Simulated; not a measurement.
Consider a 16-atom cell of (Al,Ga)N started in the wurtzite structure, site fractions Al 0.625, Ga 0.375, short-range order -0.07 in the first shell of the mixed sites (0 is random, a negative value favours unlike neighbours), space group P1 at the end. Its start:

```xyz
16
Lattice="6.3239 0.0001 -0.0001 0.0001 5.4757 -0.0001 -0.0001 -0.0001 5.0943" Properties=species:S:1:pos:R:3 pbc="T T T"
Al    -0.0077     1.8361    -0.0032
Ga     3.1708     1.8175    -0.0152
Al     1.5662     4.5553    -0.0088
Al     4.7588     4.5684    -0.0055
Ga     1.5609     0.9112     2.5396
Al     4.7595     0.9074     2.5427
Ga     3.1715     3.6649     2.5376
Al    -0.0084     3.6442     2.5440
N     -0.0422     1.8559     1.9038
N      3.1997     1.7976     1.9472
N      1.5361     4.5325     1.8974
N      4.7889     4.5898     1.9035
N      1.5368     0.8934     4.5030
N      4.7899     0.8889     4.4511
N      3.1671     3.7023     4.5029
N     -0.0042     3.6407     4.4591
```

The mixing enthalpy is taken against the end members in the wurtzite type, relaxed in the same cell and mesh.

Computed with PBE (plane waves to 420 eV, PAW). Scalar-relativistic, without spin–orbit coupling; PBE gaps are too small against experiment. Its k-point mesh 3×4×4, Fermi–Dirac width 0.01 eV.

```json
[
 {"end member": "AlN", "weight": "0.625", "volume per atom (Å³)": "10.64", "PBE gap (eV)": "4.03"},
 {"end member": "GaN", "weight": "0.375", "volume per atom (Å³)": "11.76", "PBE gap (eV)": "1.71"}
]
```

Question: Predict the alloy's volume, bond lengths, mixing enthalpy and gap.

Answer: The volume per atom comes out as 11.05 Å³, the Al–N bonds is 1.907 Å on average, from 1.891 to 1.923 (20) and the Ga–N bonds comes out as 1.968 Å on average, from 1.956 to 1.977 (12). The mixing enthalpy per site of the mixed sublattice is 8 meV and the departure of the mean lattice parameter from Vegard's line is under 0.15 %, inside the noise of the relaxations. The PBE gap over the mesh and listed points off it comes out as 3.11 eV and the gap bowing from this cell (PBE) is 0.2 eV.
